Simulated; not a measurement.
CoBi3: pressure series

The parent structure is CoBi$_{3}$ (space group Pnma, No. 62; a = 8.7335 Å, b = 4.0272 Å, c = 11.4666 Å; non-magnetic; a cell from a computed database, its experimental status unchecked; made of chains).

Cell and atoms are relaxed at each pressure.

Calculations: DFT with PBEsol, PAW potentials and a 420 eV plane-wave cutoff, no SOC.

Notes on the quantities. enthalpy: H = E + PV relative to the base's energy.

| case | shortest interatomic distance | density | enthalpy |
|---|---|---|---|
| base | 2.608 Å | 11.30 g/cm³ | – |
| pressure 0.3 GPa | 2.607 Å | 11.37 g/cm³ | +0.05 eV/atom |
| pressure 0.7 GPa | 2.605 Å | 11.46 g/cm³ | +0.11 eV/atom |
| pressure 1.5 GPa | 2.601 Å | 11.63 g/cm³ | +0.23 eV/atom |

Load acts through the strain it causes; cell and atoms are relaxed under it. Stability against distortions was not tested. Seeded moments were not kept for the base. All final runs are without spin polarisation. No dispersion term is included in the PBEsol runs. CoBi3 has a high density of states at the Fermi level and may be magnetic at this level.
